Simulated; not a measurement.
Starting geometry of a relaxation of a model of amorphous In₂₄O₃₈Si, as a machine-learned potential (CHGNet) left it. It is a model cell: composition and starting density were chosen by hand, and all elements were melted together.

```yaml
crystal:
  lattice:
    - [9.63532, 0.00000, 0.00000]
    - [0.00000, 9.63532, 0.00000]
    - [0.00000, 0.00000, 9.63532]
  atoms:
    - { symbol: In, position: [0.63111, 0.81701, 0.23156] }
    - { symbol: In, position: [0.93132, 0.75419, 0.04784] }
    - { symbol: In, position: [0.13126, 0.47125, 0.15553] }
    - { symbol: In, position: [0.23455, 0.53481, 0.51843] }
    - { symbol: In, position: [0.92770, 0.06976, 0.21705] }
    - { symbol: In, position: [0.40906, 0.89267, 0.53534] }
    - { symbol: In, position: [0.20623, 0.19875, 0.39268] }
    - { symbol: In, position: [0.26323, 0.15969, 0.02333] }
    - { symbol: In, position: [0.89060, 0.26901, 0.58203] }
    - { symbol: In, position: [0.73989, 0.94460, 0.59517] }
    - { symbol: In, position: [0.59481, 0.79432, 0.85574] }
    - { symbol: In, position: [0.88990, 0.62125, 0.69636] }
    - { symbol: In, position: [0.22751, 0.77094, 0.83541] }
    - { symbol: In, position: [0.49416, 0.49765, 0.24927] }
    - { symbol: In, position: [0.60347, 0.13939, 0.04003] }
    - { symbol: In, position: [0.56288, 0.16304, 0.36411] }
    - { symbol: In, position: [0.13793, 0.37602, 0.78066] }
    - { symbol: In, position: [0.50629, 0.21785, 0.67925] }
    - { symbol: In, position: [0.88495, 0.62188, 0.35685] }
    - { symbol: In, position: [0.59961, 0.54329, 0.55712] }
    - { symbol: In, position: [0.08421, 0.87379, 0.48012] }
    - { symbol: In, position: [0.44440, 0.45149, 0.88679] }
    - { symbol: In, position: [0.78298, 0.43036, 0.95599] }
    - { symbol: In, position: [0.27584, 0.82834, 0.16771] }
    - { symbol: O, position: [0.08639, 0.17762, 0.87487] }
    - { symbol: O, position: [0.54238, 0.37767, 0.41964] }
    - { symbol: O, position: [0.44455, 0.70155, 0.18676] }
    - { symbol: O, position: [0.26828, 0.93922, 0.98436] }
    - { symbol: O, position: [0.83149, 0.48560, 0.52452] }
    - { symbol: O, position: [0.25565, 0.93359, 0.35392] }
    - { symbol: O, position: [0.59599, 0.93522, 0.41227] }
    - { symbol: O, position: [0.54686, 0.96745, 0.71016] }
    - { symbol: O, position: [0.89266, 0.06041, 0.72354] }
    - { symbol: O, position: [0.45058, 0.20423, 0.89227] }
    - { symbol: O, position: [0.41133, 0.66476, 0.52046] }
    - { symbol: O, position: [0.58838, 0.42174, 0.05973] }
    - { symbol: O, position: [0.33775, 0.39882, 0.68932] }
    - { symbol: O, position: [0.69847, 0.16986, 0.55341] }
    - { symbol: O, position: [0.14021, 0.68718, 0.04622] }
    - { symbol: O, position: [0.22042, 0.88922, 0.65162] }
    - { symbol: O, position: [0.11718, 0.60896, 0.71681] }
    - { symbol: O, position: [0.89612, 0.79324, 0.54085] }
    - { symbol: O, position: [0.10121, 0.33186, 0.55048] }
    - { symbol: O, position: [0.79662, 0.66037, 0.90838] }
    - { symbol: O, position: [0.41863, 0.67122, 0.87111] }
    - { symbol: O, position: [0.10878, 0.21194, 0.18711] }
    - { symbol: O, position: [0.61902, 0.41203, 0.75019] }
    - { symbol: O, position: [0.91717, 0.51931, 0.14122] }
    - { symbol: O, position: [0.10149, 0.65865, 0.37968] }
    - { symbol: O, position: [0.91918, 0.40870, 0.78302] }
    - { symbol: O, position: [0.68237, 0.72049, 0.66825] }
    - { symbol: O, position: [0.42921, 0.14962, 0.18105] }
    - { symbol: O, position: [0.86598, 0.83463, 0.23837] }
    - { symbol: O, position: [0.63315, 0.91253, 0.03347] }
    - { symbol: O, position: [0.94774, 0.97863, 0.00259] }
    - { symbol: O, position: [0.24349, 0.39722, 0.98223] }
    - { symbol: O, position: [0.27449, 0.42452, 0.31490] }
    - { symbol: O, position: [0.80533, 0.20347, 0.94829] }
    - { symbol: O, position: [0.00175, 0.08288, 0.42819] }
    - { symbol: O, position: [0.38578, 0.13327, 0.50898] }
    - { symbol: O, position: [0.73069, 0.15262, 0.22208] }
    - { symbol: O, position: [0.66883, 0.62641, 0.33413] }
    - { symbol: Si, position: [0.93194, 0.10341, 0.88346] }
```

Calculation: PBE, scalar-relativistic without spin-orbit coupling (plane waves to 420 eV, PAW). Sampling: the zone centre alone; Fermi-Dirac width 0.02 eV; no spin polarisation. The cell is held.

Bonds are counted up to In-In 3.12 Å, In-O 2.64 Å, In-Si 2.78 Å, O-O 1.58 Å, O-Si 2.12 Å, Si-Si 2.60 Å. Two cations that share two anions don't count as bonded, nor two that share one unless they lie closer than In-In 3.04 Å, In-Si 2.71 Å, Si-Si 2.38 Å.

Q: What does the relaxation do?

A: The energy falls by 4 meV/atom in 7 steps, and the largest force component goes from 0.37 to 0.022 eV/Å. Self-consistency was reached. Stress components of up to 3.2 GPa stay. Mean coordination at one set of cut-offs (metal atoms count anions alone where O, N, F or Cl are present): In 5.54 to 5.42, O 3.61 to 3.53, Si 4.00 to 4.00.

Q: Which 12 atoms move most, and how (Å, apart from the cell's own change and a common shift)?

A: 
| atom | dx | dy | dz |
|---|---|---|---|
| In9 | -0.24 | 0.16 | 0.23 |
| In23 | 0.13 | 0.07 | 0.25 |
| O27 | 0.14 | 0.02 | -0.23 |
| O58 | 0.14 | 0.06 | 0.20 |
| O47 | -0.08 | -0.10 | -0.19 |
| O43 | -0.19 | 0.01 | 0.03 |
| O33 | -0.12 | 0.10 | 0.10 |
| In7 | -0.13 | 0.05 | 0.09 |
| O30 | 0.03 | -0.15 | -0.04 |
| O35 | 0.01 | -0.06 | -0.14 |
| O59 | 0.07 | -0.11 | -0.07 |
| O45 | -0.01 | -0.06 | -0.13 |
